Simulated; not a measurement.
Antifluorite Na₂O was calculated with PBE-D4 (PAW).

Run with plane-wave cutoff 520 eV, 10×10×10 k mesh, Fermi–Dirac smearing 0.01 eV, scalar-relativistic PAW data made under PBE.

Cell (relaxed at this level):

```yaml
crystal:
  lattice:
    - [0.00000, 2.78156, 2.78156]
    - [2.78156, 0.00000, 2.78156]
    - [2.78156, 2.78156, 0.00000]
  atoms:
    - { symbol: Na, position: [0.25000, 0.25000, 0.25000] }
    - { symbol: Na, position: [0.75000, 0.75000, 0.75000] }
    - { symbol: O, position: [0.00000, 0.00000, 0.00000] }
```

### Question
Estimate the bulk modulus, band gap, smallest direct gap on the k points sampled and pressure derivative B′ of the bulk modulus that the calculation returns.

### Answer

- bulk modulus: 46.5 GPa
- band gap: 1.95 eV
- smallest direct gap on the k points sampled: 1.96 eV
- pressure derivative B′ of the bulk modulus: 4.3

Static lattice: no zero-point or thermal effects.

It cost around 27 core-seconds (rough) of CPU time.
